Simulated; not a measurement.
Alloy series in Mg3Sb2

Consider Mg3Sb2 (space group P-3m1, No. 164; a = 4.567 Å, c = 7.247 Å).

The other end (x = 1) is Na₃Sb₂ (space group P-3m1, No. 164; a hypothetical phase, not in the database extracts checked): 32.48 Å³/atom, gap zero; this end may not be an ambient phase.

Na replaces a fraction x of Mg; each row is one arrangement (x, atoms in the cell, starting space group or random), fully relaxed.

Method: r2SCAN, without spin-orbit coupling.

Notes on the quantities. deviation of the volume from the linear: Vegard-type) interpolation.

| change | shortest interatomic distance | density | deviation of the volume from the linear |
|---|---|---|---|
| base | 2.819 Å | 4.01 g/cm³ | – |
| x(Na) = 0.167, 10 atoms, P-3m1 | 2.804 Å | 3.80 g/cm³ | +1.4 % |
| x(Na) = 0.167, 10 atoms, Pm | 2.799 Å | 3.92 g/cm³ | -1.8 % |
| x(Na) = 0.5, 10 atoms, C2/m | 2.853 Å | 3.56 g/cm³ | +0.2 % |
| x(Na) = 0.5, 10 atoms, P3m1 | 2.880 Å | 3.71 g/cm³ | -4.0 % |

These are small ordered cells, not random alloys; other orderings at the same x differ. Spin-orbit coupling, missing from the scalar runs, can matter with Sb. Stability against distortions was not tested. The final runs are not spin-polarised. An odd electron count without spin: NaMg5Sb4, Na3Sb2 and Na3Mg3Sb4. Na3Sb2 changed shape or symmetry markedly on relaxing and may have left the parent's structure type. In both arrangements at x(Na) = 0.5 (C2/m and P3m1) the cell changed shape so far that it is no longer the parent's structure.
